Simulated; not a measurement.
Starting structure for S on the 1x1 (111) surface of fcc Rh, one in a 1x1 cell, started at the site 'bridge Rh-Rh (span 2.7 Å)'.

```
CELL_PARAMETERS angstrom
      2.70822     0.00000     0.00000
     -1.35411     2.34539     0.00000
      0.00000     0.00000    26.00000
ATOMIC_POSITIONS crystal
  Rh 0.33333 0.66667 0.37435
  Rh 0.66667 0.33333 0.45810
  Rh 0.00000 0.00000 0.54190
  Rh 0.33333 0.66667 0.62565
  S  0.33333 0.16667 0.70796
```

These are PBE (plane waves to 420 eV, PAW) values and carry that method's errors.

Slab: 5 atoms, 6.5 Å thick at the start under the adsorbate (thin: gaps and levels are the slab's own); k 12x12x1, smearing 0.1 eV, dipole-corrected; 2 atoms held, the rest relaxed; start symmetry kept, larger cells not searched; no spin, no spin-orbit, no U, no dispersion correction. Held atoms (counted from 1): 1, 2.

Q: Which atoms move most when this structure relaxes, how far, and what energy is gained?

A: the energy falls by 0.37 eV. At the end it is bonded to 3 Rh. In PBE this state lies 0.05 eV over the lowest of the starts that converged ('top Rh'). Moves over a fifth of the largest (Å, atoms counted from 1):

```
atom    Δx    Δy     Δz
----  ----  ----  -----
S5    0.67  0.39  -0.22
```

Path of the relaxation:

```json
[
 {"step": "1", "E − E_final (eV)": "0.369", "largest force component (eV/Å)": "1.235"},
 {"step": "2", "E − E_final (eV)": "0.276", "largest force component (eV/Å)": "0.540"},
 {"step": "3", "E − E_final (eV)": "0.254", "largest force component (eV/Å)": "0.555"},
 {"step": "4", "E − E_final (eV)": "0.183", "largest force component (eV/Å)": "0.376"},
 {"step": "5", "E − E_final (eV)": "0.075", "largest force component (eV/Å)": "0.421"},
 {"step": "6", "E − E_final (eV)": "0.004", "largest force component (eV/Å)": "0.115"},
 {"step": "7", "E − E_final (eV)": "0.000", "largest force component (eV/Å)": "0.028"},
 {"step": "8", "E − E_final (eV)": "0.000", "largest force component (eV/Å)": "0.028"}
]
```
